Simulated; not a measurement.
Related cells compared by their density of states at the Fermi level.

Cell A: TaN (rock salt, Fm-3m), 2 atoms in the cell, k-point mesh 14×14×14 on the run's own vectors.
```
TaN
1.0
    0.00000     2.20860     2.20860
    2.20860     0.00000     2.20860
    2.20860     2.20860     0.00000
Ta N
1 1
Direct
  0.00000   0.00000   0.00000
  0.50000   0.50000   0.50000
```

Cell B: TaN (P-6m2), 2 atoms in the cell; this is a cell whose start was taken from, or built on, an entry of a structure database, and that this text hasn't matched to a measured one, k-point mesh 12×18×18 on the run's own vectors.
```
CELL_PARAMETERS angstrom
      0.00000     0.00000     2.89781
      2.95000     0.00000     0.00000
     -1.47500     2.55478     0.00000
ATOMIC_POSITIONS crystal
  Ta 0.50000 0.00000 0.00000
  N  0.00000 0.66667 0.33333
```

Plane-wave PAW calculations with the program, its default PAW set, cutoff 500 eV. The structures are at rest with PBE; other levels are single points on them. Neutral cells; Fermi-Dirac smearing of at most 0.05 eV in the solids, energies taken to zero width. The lattices are those relaxed with PBE, so at other levels the solids can be strained. The runs are scalar-relativistic, without spin-orbit coupling. A dispersion term ran beside these levels; it doesn't touch the electrons. Both spins, broadened by a Gaussian of 0.2 eV on the run's mesh.

What does r2SCAN give for the density of states at the Fermi level of each cell (states/eV per atom)?


```tsv
cell	r2SCAN
A	0.42
B	0.03
```

With r2SCAN the value of A exceeds that of B by 0.39 states/eV per atom.
